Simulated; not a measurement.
Structure of amorphous Nb20O58 on bcc Nb (110) (periodic cell): Atoms 1 to 48 are the crystal's; the lateral cell is the crystal's, and c was relaxed. No test for moments was run.

```
Nb34O29
1.0
    9.93269     0.00000     0.00000
    0.00000     9.36463     0.00000
    0.00000     0.00000    21.19307
Nb O
68 58
Cartesian
  9.19072   9.17202  19.44176
  1.49012   1.70784   0.10212
  0.14122   4.47132   0.34227
  1.91806   7.37495   0.15389
  3.81242   0.05600   0.44788
  5.56999   2.30247   0.33620
  3.09165   4.30864   0.29074
  4.85962   6.63071   0.15965
  6.60528   9.08273   0.06765
  8.53545   2.12117   0.43943
  7.17019   4.73609   0.10765
  8.87826   7.14771   0.28364
  1.89112   9.25363   2.73682
  0.24052   2.27256   2.72436
  1.84246   4.65408   2.69131
  0.26404   6.95435   2.70730
  5.23844   9.23629   2.72817
  3.47643   2.24313   2.63808
  5.15624   4.56221   2.63759
  3.50777   6.95696   2.67956
  8.53803   9.22975   2.58543
  6.85163   2.19037   2.72908
  8.48606   4.60261   2.69945
  6.81101   6.91791   2.64115
  0.18988   9.31473   5.06280
  1.79396   2.28051   5.02885
  0.18677   4.60640   4.92532
  1.85365   7.01132   5.12771
  3.42757   9.31048   4.99895
  5.12814   2.20842   5.03654
  3.45716   4.56206   5.01630
  5.06146   6.87968   5.12973
  6.80371   9.14823   5.03623
  8.44770   2.22335   5.00419
  6.77414   4.62078   4.95917
  8.49123   6.93301   5.10402
  1.73284   9.20128   7.49812
  0.12346   2.36756   7.40347
  1.73757   4.75738   7.31209
  9.67922   6.33335   9.24260
  4.69552   9.22014   7.29706
  3.06332   2.37338   7.45340
  5.15489   4.36433   7.35722
  3.59863   6.56657   8.31476
  8.84716   8.93559   7.52950
  7.11223   1.97382   7.38346
  8.34361   4.73215   7.28305
  6.52559   7.01452   7.39679
  6.60131   4.99221  17.83284
  4.39771   0.82857  16.41034
  7.58526   3.09086  12.82377
  8.40950   8.03231  15.92668
  0.71983   0.17684  16.01315
  2.29623   4.96562  13.31943
  8.01999   7.12389  12.08744
  4.46734   7.65182  12.08644
  6.25904   1.84463  18.49620
  9.21533   0.94937  13.80066
  9.62402   4.46754  11.55972
  4.62460   3.54316  16.22485
  7.23879   2.10005  15.82240
  2.81452   8.75631  14.09272
  0.09317   7.33333  13.98272
  6.00836   0.69200  13.51415
  3.63315   4.94159  10.87448
  1.55429   2.94147  15.22399
  7.11065   4.88773  10.07232
  8.91511   5.25148  15.39470
  7.57854   3.90240  14.66135
  3.29112   3.98310  14.67998
  6.78347   9.22668   7.31897
  9.89356   6.52075  11.24782
  7.33699   0.24487  19.15646
  6.24946   5.71584  19.50929
  7.48940   0.14915  14.89771
  8.68403   9.28813   0.46030
  9.83588   1.53417  19.99746
  1.76975   4.26549  11.45200
  4.73344   0.65615  18.23146
  9.50425   1.88391  15.68851
  3.65984   6.90155  10.46704
  8.68910   6.83401   7.37064
  8.15128   3.32573  10.75139
  6.02006   2.04708  12.22812
  0.09696   4.19325   8.57910
  9.01034   8.73331  12.64539
  3.32281   8.58351   8.56906
  7.68639   6.90200  10.06004
  0.30142   7.62852  20.07274
  0.13483   5.17049  13.50043
  3.09501   6.05492  20.39844
  7.60933   3.32838  17.52860
  7.51809   5.19059  12.16315
  5.07695   2.16270   7.29639
  7.96113   6.80332  14.19910
  6.32371   8.29781  12.40410
  5.30305   4.18896  10.80715
  0.56342   4.38992  16.03555
  7.10158   2.93362  20.22957
  1.55239   1.21857  14.13689
  2.08419   9.29450  20.49082
  2.65962   9.00778  16.11606
  5.11587   4.49804   0.40241
  4.14216   5.87529  12.78930
  5.11080   3.56592  18.21690
  8.61106   1.33716   8.52567
  1.65446   6.21846   8.85176
  5.27539   2.14975  14.91031
  4.95797   8.31670  20.31259
  1.56398   3.56836  20.42761
  6.91288   3.67786   8.45420
  2.07452   6.90213  13.94038
  9.54789   2.60065  12.73659
  9.52935   8.86334  17.56022
  2.99458   2.34038  16.57469
  8.08834   6.17350  16.97127
  6.87771   6.86828   0.51598
  4.75358   8.92021  14.81419
  1.64550   1.56119   8.59154
  5.51256   5.88402   8.73683
  3.41193   4.25239   8.76469
  8.82782   5.40706  20.32360
  0.28742   8.37152   8.79759
  5.36403   5.40715  16.47798
  3.50144   2.19598   0.37182
  3.79322   0.07915  12.42435
```

Level of theory: PBE, scalar-relativistic without spin-orbit coupling (plane waves to 420 eV, PAW).

The film was packed at random, melted and quenched on the CHGNet potential while the crystal's atoms were held, annealed with the faces free, and all was then relaxed with DFT. O atoms were pushed apart under 1.9 Å during the dynamics, to hinder bonds among them. The hot cell started wider than the set density and was brought back towards it in steps. It is the lowest in DFT energy of 8 quenches. It is a model cell: composition and starting density were chosen by hand. No dispersion term was used.

Bonds are counted up to Nb-Nb 3.12 Å, Nb-O 2.60 Å, O-O 1.58 Å. Two cations that share two anions don't count as bonded, nor two that share one unless they lie closer than Nb-Nb 3.04 Å.

Question: Which bonds join crystal and film, and how many per nm² of interface (two interfaces a cell)?

Answer: Nb-O: 96 (51.6 per nm²), Nb-Nb: 1 (0.5 per nm²).

Question: Give the coordination and bond lengths of the film's atoms.

Answer: 
- Mean coordination of Nb by anions: 5.00 (4 with 4, 12 with 5, 4 with 6); 21 close contacts or bonds to cations besides
- Mean coordination of O: 3.38 (5 with 2, 34 with 3, 11 with 4, 8 with 5)
- Mean Nb-O bond: 2.088 Å (spread 0.115 Å)
- Mean Nb-Nb close contact: 2.880 Å (spread 0.128 Å)
- Bond angle at Nb: mean 101.5°, spread 29.4°
- Bond angle at O: mean 105.6°, spread 25.5°
